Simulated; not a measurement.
Step 1 of the relaxation of Os on the Al site in fcc Al, charge 0: positions (Å) and forces (eV/Å). Calculation: PBE, PAW (plane waves to 420 eV). 4×4×4 shifted k-points, no spin polarisation. The relaxation began from host sites. No random moves were made, so the site's symmetry is held.

```
108
Lattice="12.1259 0.0000 0.0000 0.0000 12.1259 0.0000 0.0000 0.0000 12.1259" Properties=species:S:1:pos:R:3:forces:R:3 pbc="T T T"
Os     0.0000     0.0000     0.0000    0.0000    0.0000    0.0000
Al     0.0000     2.0210     2.0210    0.0000   -0.4082   -0.4082
Al     2.0210     0.0000     2.0210   -0.4082    0.0000   -0.4082
Al     2.0210     2.0210     0.0000   -0.4082   -0.4082    0.0000
Al     0.0000     0.0000     4.0420    0.0000    0.0000    0.1004
Al     0.0000     2.0210     6.0629    0.0000   -0.0288    0.0000
Al     2.0210     0.0000     6.0629   -0.0288    0.0000    0.0000
Al     2.0210     2.0210     4.0420   -0.0555   -0.0555   -0.0743
Al     0.0000     0.0000     8.0839    0.0000    0.0000   -0.1004
Al     0.0000     2.0210    10.1049    0.0000   -0.4082    0.4082
Al     2.0210     0.0000    10.1049   -0.4082    0.0000    0.4082
Al     2.0210     2.0210     8.0839   -0.0555   -0.0555    0.0743
Al     0.0000     4.0420     0.0000    0.0000    0.1004    0.0000
Al     0.0000     6.0629     2.0210    0.0000    0.0000   -0.0288
Al     2.0210     4.0420     2.0210   -0.0555   -0.0743   -0.0555
Al     2.0210     6.0629     0.0000   -0.0288    0.0000    0.0000
Al     0.0000     4.0420     4.0420    0.0000    0.0241    0.0241
Al     0.0000     6.0629     6.0629    0.0000    0.0000    0.0000
Al     2.0210     4.0420     6.0629    0.0269    0.0124    0.0000
Al     2.0210     6.0629     4.0420    0.0269    0.0000    0.0124
Al     0.0000     4.0420     8.0839    0.0000    0.0241   -0.0241
Al     0.0000     6.0629    10.1049    0.0000    0.0000    0.0288
Al     2.0210     4.0420    10.1049   -0.0555   -0.0743    0.0555
Al     2.0210     6.0629     8.0839    0.0269    0.0000   -0.0124
Al     0.0000     8.0839     0.0000    0.0000   -0.1004    0.0000
Al     0.0000    10.1049     2.0210    0.0000    0.4082   -0.4082
Al     2.0210     8.0839     2.0210   -0.0555    0.0743   -0.0555
Al     2.0210    10.1049     0.0000   -0.4082    0.4082    0.0000
Al     0.0000     8.0839     4.0420    0.0000   -0.0241    0.0241
Al     0.0000    10.1049     6.0629    0.0000    0.0288    0.0000
Al     2.0210     8.0839     6.0629    0.0269   -0.0124    0.0000
Al     2.0210    10.1049     4.0420   -0.0555    0.0555   -0.0743
Al     0.0000     8.0839     8.0839    0.0000   -0.0241   -0.0241
Al     0.0000    10.1049    10.1049    0.0000    0.4082    0.4082
Al     2.0210     8.0839    10.1049   -0.0555    0.0743    0.0555
Al     2.0210    10.1049     8.0839   -0.0555    0.0555    0.0743
Al     4.0420     0.0000     0.0000    0.1004    0.0000    0.0000
Al     4.0420     2.0210     2.0210   -0.0743   -0.0555   -0.0555
Al     6.0629     0.0000     2.0210    0.0000    0.0000   -0.0288
Al     6.0629     2.0210     0.0000    0.0000   -0.0288    0.0000
Al     4.0420     0.0000     4.0420    0.0241    0.0000    0.0241
Al     4.0420     2.0210     6.0629    0.0124    0.0269    0.0000
Al     6.0629     0.0000     6.0629    0.0000    0.0000    0.0000
Al     6.0629     2.0210     4.0420    0.0000    0.0269    0.0124
Al     4.0420     0.0000     8.0839    0.0241    0.0000   -0.0241
Al     4.0420     2.0210    10.1049   -0.0743   -0.0555    0.0555
Al     6.0629     0.0000    10.1049    0.0000    0.0000    0.0288
Al     6.0629     2.0210     8.0839    0.0000    0.0269   -0.0124
Al     4.0420     4.0420     0.0000    0.0241    0.0241    0.0000
Al     4.0420     6.0629     2.0210    0.0124    0.0000    0.0269
Al     6.0629     4.0420     2.0210    0.0000    0.0124    0.0269
Al     6.0629     6.0629     0.0000    0.0000    0.0000    0.0000
Al     4.0420     4.0420     4.0420   -0.0317   -0.0317   -0.0317
Al     4.0420     6.0629     6.0629   -0.0054    0.0000    0.0000
Al     6.0629     4.0420     6.0629    0.0000   -0.0054    0.0000
Al     6.0629     6.0629     4.0420    0.0000    0.0000   -0.0054
Al     4.0420     4.0420     8.0839   -0.0317   -0.0317    0.0317
Al     4.0420     6.0629    10.1049    0.0124    0.0000   -0.0269
Al     6.0629     4.0420    10.1049    0.0000    0.0124   -0.0269
Al     6.0629     6.0629     8.0839    0.0000    0.0000    0.0054
Al     4.0420     8.0839     0.0000    0.0241   -0.0241    0.0000
Al     4.0420    10.1049     2.0210   -0.0743    0.0555   -0.0555
Al     6.0629     8.0839     2.0210    0.0000   -0.0124    0.0269
Al     6.0629    10.1049     0.0000    0.0000    0.0288    0.0000
Al     4.0420     8.0839     4.0420   -0.0317    0.0317   -0.0317
Al     4.0420    10.1049     6.0629    0.0124   -0.0269    0.0000
Al     6.0629     8.0839     6.0629    0.0000    0.0054    0.0000
Al     6.0629    10.1049     4.0420    0.0000   -0.0269    0.0124
Al     4.0420     8.0839     8.0839   -0.0317    0.0317    0.0317
Al     4.0420    10.1049    10.1049   -0.0743    0.0555    0.0555
Al     6.0629     8.0839    10.1049    0.0000   -0.0124   -0.0269
Al     6.0629    10.1049     8.0839    0.0000   -0.0269   -0.0124
Al     8.0839     0.0000     0.0000   -0.1004    0.0000    0.0000
Al     8.0839     2.0210     2.0210    0.0743   -0.0555   -0.0555
Al    10.1049     0.0000     2.0210    0.4082    0.0000   -0.4082
Al    10.1049     2.0210     0.0000    0.4082   -0.4082    0.0000
Al     8.0839     0.0000     4.0420   -0.0241    0.0000    0.0241
Al     8.0839     2.0210     6.0629   -0.0124    0.0269    0.0000
Al    10.1049     0.0000     6.0629    0.0288    0.0000    0.0000
Al    10.1049     2.0210     4.0420    0.0555   -0.0555   -0.0743
Al     8.0839     0.0000     8.0839   -0.0241    0.0000   -0.0241
Al     8.0839     2.0210    10.1049    0.0743   -0.0555    0.0555
Al    10.1049     0.0000    10.1049    0.4082    0.0000    0.4082
Al    10.1049     2.0210     8.0839    0.0555   -0.0555    0.0743
Al     8.0839     4.0420     0.0000   -0.0241    0.0241    0.0000
Al     8.0839     6.0629     2.0210   -0.0124    0.0000    0.0269
Al    10.1049     4.0420     2.0210    0.0555   -0.0743   -0.0555
Al    10.1049     6.0629     0.0000    0.0288    0.0000    0.0000
Al     8.0839     4.0420     4.0420    0.0317   -0.0317   -0.0317
Al     8.0839     6.0629     6.0629    0.0054    0.0000    0.0000
Al    10.1049     4.0420     6.0629   -0.0269    0.0124    0.0000
Al    10.1049     6.0629     4.0420   -0.0269    0.0000    0.0124
Al     8.0839     4.0420     8.0839    0.0317   -0.0317    0.0317
Al     8.0839     6.0629    10.1049   -0.0124    0.0000   -0.0269
Al    10.1049     4.0420    10.1049    0.0555   -0.0743    0.0555
Al    10.1049     6.0629     8.0839   -0.0269    0.0000   -0.0124
Al     8.0839     8.0839     0.0000   -0.0241   -0.0241    0.0000
Al     8.0839    10.1049     2.0210    0.0743    0.0555   -0.0555
Al    10.1049     8.0839     2.0210    0.0555    0.0743   -0.0555
Al    10.1049    10.1049     0.0000    0.4082    0.4082    0.0000
Al     8.0839     8.0839     4.0420    0.0317    0.0317   -0.0317
Al     8.0839    10.1049     6.0629   -0.0124   -0.0269    0.0000
Al    10.1049     8.0839     6.0629   -0.0269   -0.0124    0.0000
Al    10.1049    10.1049     4.0420    0.0555    0.0555   -0.0743
Al     8.0839     8.0839     8.0839    0.0317    0.0317    0.0317
Al     8.0839    10.1049    10.1049    0.0743    0.0555    0.0555
Al    10.1049     8.0839    10.1049    0.0555    0.0743    0.0555
Al    10.1049    10.1049     8.0839    0.0555    0.0555    0.0743
```

The cell's energy here lies 0.39 eV above the relaxed end, reached after 4 steps.
